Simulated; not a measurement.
# Quick settings and what they miss: CsPbBr3 (Pnma, 20 atoms in the cell)

Self-consistent single point.

```xyz
20
Lattice="8.2890 0.0000 0.0000 0.0000 11.6473 0.0000 0.0000 0.0000 7.9431" Properties=species:S:1:pos:R:3 pbc="T T T"
Cs     3.6458     2.9118     4.1260
Cs     4.6432     8.7355     3.8171
Cs     0.4987     8.7355     0.1545
Cs     7.7903     2.9118     7.7886
Pb     0.0000     5.8236     3.9716
Pb     4.1445     5.8236     0.0000
Pb     4.1445     0.0000     0.0000
Pb     0.0000     0.0000     3.9716
Br     8.2371     8.7355     4.4455
Br     0.0519     2.9118     3.4976
Br     4.1964     2.9118     0.4740
Br     4.0926     8.7355     7.4691
Br     1.6663     0.3692     6.3766
Br     6.6227    11.2781     1.5665
Br     2.4782    11.2781     2.4051
Br     5.8108     0.3692     5.5380
Br     5.8108     5.4544     5.5380
Br     2.4782     6.1929     2.4051
Br     6.6227     6.1929     1.5665
Br     1.6663     5.4544     6.3766
```

Method: PBE, PAW files (plane waves).

Base settings: basis.ecutwfc = 30.9 Ry; kpoints.mp_grid.grid = 2 1 2; hamiltonian.xc = pbe; hamiltonian.pseudopotentials = {kind: paw} (the program's default PAW files); scf.occupations.method = fermi_dirac; scf.occupations.width = 0.0037 Ry.

Tight run (finer mesh or higher cutoff; not a proven limit): basis.ecutwfc: 30.9 Ry → 43.4 Ry; kpoints.mp_grid.grid: 2 1 2 → 3 2 3; scf.convergence.dr2_threshold: default (1e-07 eV) → 1e-09 eV. It gave gap on the k-point mesh 1.83 eV; pressure 2.18 GPa; largest force (vector length) 0.098 eV/Å.

Quick runs, as changes from the base:
- A: the base itself
- B: basis.ecutwfc: 30.9 Ry → 24.6 Ry; kpoints.mp_grid.grid: 2 1 2 → 2 2 2; scf.occupations.method: fermi_dirac → gaussian; scf.occupations.width: 0.0037 Ry → 0.01 Ry
- C: basis.ecutwfc: 30.9 Ry → 15.4 Ry; kpoints.mp_grid.grid: 2 1 2 → 2 2 2; scf.occupations.method: fermi_dirac → cold; scf.occupations.width: 0.0037 Ry → 0.0367 Ry; width narrowed by the program to 0.2630 eV

Gaps are read on each run's own mesh, which may miss the band edges.

The count of work is k-points × plane waves × bands × iterations; it is no time. 

Pressures in the table are the program's without its Pulay estimate, at a fixed set of plane waves; the tight run's value above holds the estimate.

The starting cell comes from a database of computed structures (which also holds hypothetical and non-ambient phases and stackings), without a prior relaxation at this level. Its lattice was rescaled by a random factor within 2.5 % of one. Spin-orbit coupling is off.

| run | energy less tight (meV/atom) | pressure less tight (GPa) | largest miss in a force vector (eV/Å) | gap on the mesh less tight (eV) | count of work / tight |
|---|---|---|---|---|---|
| A | 39.6 | 0.40 | 0.196 | -0.029 | 0.24 |
| B | 7.0 | -0.13 | 0.020 | -0.002 | 0.34 |
| C | 1076.0 | -22.66 | 0.037 | 0.228 | 0.24 |

Among the runs at the tight run's level, the energy misses run from 7.0 to 1076.0 meV/atom.

Left out of this page: 3 runs of the series outside the window shown, repeating another row's setting, or not comparable.

Keys are those of the program.
